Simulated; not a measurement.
Starting structure for OH on the (0001) surface of wurtzite GaN (2x2 N adatom at H3; a constructed slab, bottom: 3 H on 4 bottom sites), one in a cell of 36 Å², started at the site 'hollow N-N-N over Ga at depth 1.8 Å'.

Host crystal: wurtzite GaN, with a band gap (PBE, scalar-relativistic without spin-orbit coupling).

```
CELL_PARAMETERS angstrom
      6.43695     0.00000     0.00000
     -3.21848     5.57456     0.00000
      0.00000     0.00000    32.50000
ATOMIC_POSITIONS crystal
  N  0.33363 0.16637 0.33318
  N  0.83274 0.16638 0.33321
  N  0.33362 0.66726 0.33321
  N  0.83335 0.66665 0.33094
  Ga 0.16669 0.33331 0.35248
  Ga 0.67403 0.34816 0.35132
  Ga 0.15184 0.82597 0.35132
  Ga 0.67410 0.82590 0.35124
  N  0.16667 0.33333 0.41225
  N  0.66667 0.33333 0.41225
  N  0.16667 0.83333 0.41225
  N  0.66667 0.83333 0.41225
  Ga 0.33333 0.16667 0.43213
  Ga 0.83333 0.16667 0.43213
  Ga 0.33333 0.66667 0.43213
  Ga 0.83333 0.66667 0.43213
  N  0.33312 0.16688 0.49233
  N  0.83456 0.16848 0.49280
  N  0.33152 0.66544 0.49280
  N  0.83413 0.66587 0.49286
  Ga 0.16833 0.33167 0.51330
  Ga 0.66339 0.33175 0.51312
  Ga 0.16825 0.83661 0.51312
  Ga 0.66669 0.83331 0.51197
  N  0.16996 0.33004 0.57403
  N  0.65995 0.32997 0.57393
  N  0.17003 0.84005 0.57393
  N  0.66659 0.83341 0.57190
  Ga 0.33334 0.16666 0.59999
  Ga 0.83436 0.16897 0.59168
  Ga 0.33103 0.66564 0.59168
  Ga 0.83445 0.66555 0.59162
  N  0.33330 0.16670 0.66634
  N  0.83112 0.16239 0.65147
  N  0.33761 0.66888 0.65147
  N  0.83120 0.66880 0.65142
  Ga 0.14780 0.35220 0.67976
  Ga 0.70424 0.35218 0.67976
  Ga 0.14782 0.79576 0.67976
  Ga 0.66668 0.83332 0.66007
  H  0.33200 0.16800 0.30162
  H  0.83602 0.16807 0.30164
  H  0.33193 0.66398 0.30164
  N  0.99993 0.50007 0.71480
  O  0.66660 0.83340 0.71849
  H  0.75204 0.83340 0.74311
```

Level of theory: PBE (plane waves to 420 eV, PAW).

Set-up: 46 atoms, 13.4 Å thick at the start with caps and adatoms under the adsorbate (thin: gaps and levels are the slab's own); mesh 4x4x1; 0.01 eV smearing; dipole correction on; 23 atoms held, the rest relaxed; no symmetry held; spin-polarised, no spin-orbit, no U, no dispersion correction. Held atoms (counted from 1): 1, 2, 3, 4, 5, 6, 7, 8, 9, 10, 11, 12, 13, 14, 15, 16, 17, 18, 19, 20, 41, 42, 43.

Q: Which atoms move most when this structure relaxes, how far, and what energy is gained?

A: the energy falls by 1.13 eV. The run ends with a moment of 1.0 μB a cell. At the end it is bonded to Ga. In PBE it is, or lies within 0.03 eV of, the lowest of the starts that converged. Moves over a fifth of the largest (Å, atoms counted from 1):

```json
[
 {"atom": "O45", "Δx": "-0.28", "Δy": "-0.20", "Δz": "0.33"},
 {"atom": "Ga40", "Δx": "-0.01", "Δy": "-0.01", "Δz": "0.41"},
 {"atom": "H46", "Δx": "-0.14", "Δy": "0.14", "Δz": "0.12"},
 {"atom": "Ga37", "Δx": "0.06", "Δy": "-0.01", "Δz": "-0.11"},
 {"atom": "Ga39", "Δx": "0.01", "Δy": "0.06", "Δz": "-0.12"},
 {"atom": "Ga38", "Δx": "-0.06", "Δy": "-0.03", "Δz": "-0.10"},
 {"atom": "N44", "Δx": "-0.01", "Δy": "0.00", "Δz": "-0.11"}
]
```

Path of the relaxation:

```csv
step,E − E_final (eV)
1,1.129
2,0.353
3,0.097
4,0.009
5,0.002
6,0.000
7,0.000
```
